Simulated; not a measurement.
The reference is CdI₂ in the CdI2 type structure (space group P-3m1, No. 164; layered, stacked along the Cartesian z axis).

```
CdI2
1.0
    4.15270     0.00000     0.00000
   -2.07635     3.59635     0.00000
    0.00000     0.00000     6.55084
Cd I
1 2
Direct
  0.00000   0.00000   0.00000
  0.66667   0.33333   0.26119
  0.33333   0.66667   0.73881
```

Cartesian axes are those of the cell as printed.

Calculations: PBEsol-D3(BJ)/PAW, no spin-orbit coupling.

One thing is altered: uniaxial strain ε_xx = +2.00 %, all other strain components held at zero, atoms relaxed at fixed cell.

Predict the stress tensor and what it implies for the stiffness.

Stress of the strained cell less that of the base (GPa, compression positive):
```
  -0.92    0.00    0.00
   0.00   -0.37   -0.04
   0.00   -0.04   -0.27
```

Then −Δσ_ii/ε with ε = 0.0200 gives secant stiffness values (nonlinear terms included at this strain): C11 ≈ 46 GPa, C12 ≈ 18 GPa and C13 ≈ 14 GPa.

No phonon test of stability was made.
